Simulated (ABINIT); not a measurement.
## A self-consistent single point of La3Al (Pm-3m, 4 atoms in the cell) with ABINIT

Method: PBEsol, norm-conserving pseudopotentials (PseudoDojo nc-sr-04 PBEsol standard) (plane waves; ABINIT).

This input was run:

```
# La3Al, PseudoDojo nc-sr-04 PBEsol standard
pp_dirpath "./"
pseudos "La.upf, Al.upf"
acell 3*1.0 Angstrom
rprim
         4.9774500000    0.0000000000    0.0000000000
         0.0000000000    4.9774500000    0.0000000000
         0.0000000000    0.0000000000    4.9774500000
natom 4
ntypat 2
znucl 57 13
typat 1 1 1 2
xred
         0.0000000000    0.5000000000    0.5000000000
         0.5000000000    0.0000000000    0.5000000000
         0.5000000000    0.5000000000    0.0000000000
         0.0000000000    0.0000000000    0.0000000000
ecut 110 Ry
occopt 7
tsmear 0.2 eV
nband 24
kptopt 1
ngkpt 9 9 9
nshiftk 1
shiftk 0 0 0
nstep 80
toldfe 1.0e-09
prtwf 0
prtden 0
prtvol 1
enunit 1
```

Log, with long lists cut:

```
 Symmetries : space group Pm -3 m (#221); Bravais cP (primitive cubic)

 -outvars: echo values of preprocessed input variables --------
            acell      1.8897261329E+00  1.8897261329E+00  1.8897261329E+00 Bohr
             ecut      5.50000000E+01 Hartree
           enunit           1
              ixc     -116133
         kptrlatt        9    0    0      0    9    0      0    0    9
          kptrlen      8.46541561E+01
            natom           4
            nband          24
            ngfft          64      64      64
             nkpt          35
            nstep          80
             nsym          48
           ntypat           2
           occopt           7
            rprim      4.9774500000E+00  0.0000000000E+00  0.0000000000E+00
                       0.0000000000E+00  4.9774500000E+00  0.0000000000E+00
                       0.0000000000E+00  0.0000000000E+00  4.9774500000E+00
          spgroup         221
           toldfe      1.00000000E-09 Hartree
           tsmear      7.34986508E-03 Hartree
            typat      1  1  1  2
             xred      0.0000000000E+00  5.0000000000E-01  5.0000000000E-01
                       5.0000000000E-01  0.0000000000E+00  5.0000000000E-01
                       5.0000000000E-01  5.0000000000E-01  0.0000000000E+00
                       0.0000000000E+00  0.0000000000E+00  0.0000000000E+00
            znucl       57.00000   13.00000

== DATASET  1 ==================================================================

 Real(R)+Recip(G) space primitive vectors, cartesian coordinates (Bohr,Bohr^-1):
 R(1)=  9.4060173  0.0000000  0.0000000  G(1)=  0.1063149  0.0000000  0.0000000
 R(2)=  0.0000000  9.4060173  0.0000000  G(2)=  0.0000000  0.1063149  0.0000000
 R(3)=  0.0000000  0.0000000  9.4060173  G(3)=  0.0000000  0.0000000  0.1063149
 Unit cell volume ucvol=  8.3218010E+02 bohr^3
 Angles (23,13,12)=  9.00000000E+01  9.00000000E+01  9.00000000E+01 degrees

 getcut: wavevector=  0.0000  0.0000  0.0000  ngfft=  64  64  64
         ecut(hartree)=     55.000   => boxcut(ratio)=   2.03811

12 -116133 3 -1 1812                          pspcod,pspxc,lmax,lloc,mmax
     nproj     2     2     2     2

12 -116133 2 -1 1876                          pspcod,pspxc,lmax,lloc,mmax
     nproj     2     2     2     0

   3.16587783E+03                                ecore*ucvol(ha*bohr**3)

_setup2: Arith. and geom. avg. npw (full set) are   16210.824   16210.820

--- !BeginCycle
solver: {iscf: 7, nstep: 80, nline: 4, wfoptalg: 0, }
tolerances: {toldfe: 1.00E-09, }
...

     iter   Etot(hartree)      deltaE(h)  residm     vres2
 ETOT  1  -107.57603555600    -1.076E+02 6.134E-02 2.020E+02
 ETOT  2  -107.67555439570    -9.952E-02 1.419E-02 7.038E+00
 ETOT  3  -107.68032797386    -4.774E-03 1.164E-02 8.246E-02
 ETOT  4  -107.68299781794    -2.670E-03 1.273E-02 4.719E-01
 ETOT  5  -107.68446065397    -1.463E-03 1.146E-02 1.760E+00
 ETOT  6  -107.68529808978    -8.374E-04 1.426E-02 1.274E+00
   [... 24 lines left out ...]
 ETOT 31  -107.68646828973    -1.585E-08 6.251E-04 3.514E-04
 ETOT 32  -107.68646829072    -9.898E-10 5.581E-04 4.308E-04
 ETOT 33  -107.68646829188    -1.154E-09 5.040E-04 5.234E-04
 ETOT 34  -107.68646829225    -3.715E-10 4.496E-04 5.741E-04
 ETOT 35  -107.68646829193     3.163E-10 3.993E-04 6.356E-04

 At SCF step   35, etot is converged :
  for the second time, diff in etot=  3.163E-10 < toldfe=  1.000E-09

 Cartesian components of stress tensor (hartree/bohr^3)
  sigma(1 1)=  7.50872394E-05  sigma(3 2)=  0.00000000E+00
  sigma(2 2)=  7.50872394E-05  sigma(3 1)=  0.00000000E+00
  sigma(3 3)=  7.50872394E-05  sigma(2 1)=  0.00000000E+00

 ----iterations are completed or convergence reached----

 reduced coordinates (array xred) for    4 atoms
       0.000000000000      0.500000000000      0.500000000000
       0.500000000000      0.000000000000      0.500000000000
       0.500000000000      0.500000000000      0.000000000000
       0.000000000000      0.000000000000      0.000000000000
 cartesian forces (eV/Angstrom) at end:
    1     -0.00000000000000    -0.00000000000000    -0.00000000000000
    2     -0.00000000000000    -0.00000000000000    -0.00000000000000
    3     -0.00000000000000    -0.00000000000000    -0.00000000000000
    4     -0.00000000000000    -0.00000000000000    -0.00000000000000
 frms,max,avg= 0.0000000E+00 0.0000000E+00   0.000E+00  0.000E+00  0.000E+00 e/A
 length scales=  1.889726132886  1.889726132886  1.889726132886 bohr
              =  1.000000000000  1.000000000000  1.000000000000 angstroms
 Fermi (or HOMO) energy (eV) =   7.99952   Average Vxc (eV)= -10.16221
 Eigenvalues (   eV  ) for nkpt=  35  k points:
 kpt#   1, nband= 24, wtk=  0.00137, kpt=  0.0000  0.0000  0.0000 (reduced coord)
 -24.74365  -24.35176  -24.35176   -9.05454   -9.05454   -9.05454   -8.04270   -8.04270
  -8.04270   -7.55087   -7.55087   -7.55087    2.61583    5.28966    6.91541    6.91541
   7.00796    7.00796    7.00796    8.83277    8.83277    8.83277    9.53284    9.97184
 prteigrs : prtvol=0 or 1, do not print more k-points.

--- !EnergyTerms
comment             : Components of total free energy in Hartree
kinetic             :  2.64265814360402E+01
hartree             :  1.24248366967686E+01
xc                  : -2.60828903046437E+01
Ewald energy        : -8.47183510237666E+01
psp_core            :  3.80431812130517E+00
local_psp           : -5.11988555864592E+01
non_local_psp       :  1.16617746038554E+01
internal            : -1.07682586056900E+02
'-kT*entropy'       : -3.88223503139421E-03
total_energy        : -1.07686468291931E+02
total_energy_eV     : -2.93029782521947E+03
band_energy         : -8.01042727503909E+00
...

-Cartesian components of stress tensor (GPa)         [Pressure= -2.2091E+00 GPa]
- sigma(1 1)=  2.20914248E+00  sigma(3 2)=  0.00000000E+00
- sigma(2 2)=  2.20914248E+00  sigma(3 1)=  0.00000000E+00
- sigma(3 3)=  2.20914248E+00  sigma(2 1)=  0.00000000E+00

 Calculation completed.
```

The run converged in 35 iterations.

The starting cell comes from a database of computed structures (which also holds hypothetical and non-ambient phases and stackings), without a prior relaxation at this level.

Cost on one core of a shared machine: roughly 20 min.
